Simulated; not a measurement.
The parent structure is Mg2Sn (space group Fm-3m, No. 225; a = 6.818 Å; relaxed with 0.1 eV smearing). Axes: x, y, z lie along the cube axes.

Method: DFT with PBE, PAW potentials and a 420 eV plane-wave cutoff, no spin-orbit coupling, earlier PAW set.

Strains are applied to the cell and any free atomic positions relax; under biaxial strain the out-of-plane vector relaxes too.

One change was made to it. Results:

The shortest interatomic distance drops by 0.014 Å to 2.938 Å; the pressure (mean of the normal stresses, compression positive) goes from zero to -1.7 GPa.

Question: Which of these changes matches the shifts?
(A) uniaxial strain ε_xx = +1.58 %
(B) biaxial strain +3.27 %, plane normal [111], relaxed out of plane
(C) isotropic strain +0.58 %
(D) isotropic strain −2.67 %

Answer: B, biaxial strain +3.27 %, plane normal [111], relaxed out of plane. For comparison, the pressure in the other runs: uniaxial strain ε_xx = +1.58 % gives -0.6 GPa; isotropic strain −2.67 % gives 3.9 GPa; isotropic strain +0.58 % gives -0.7 GPa.

Whether these cells are dynamically stable was not tested.
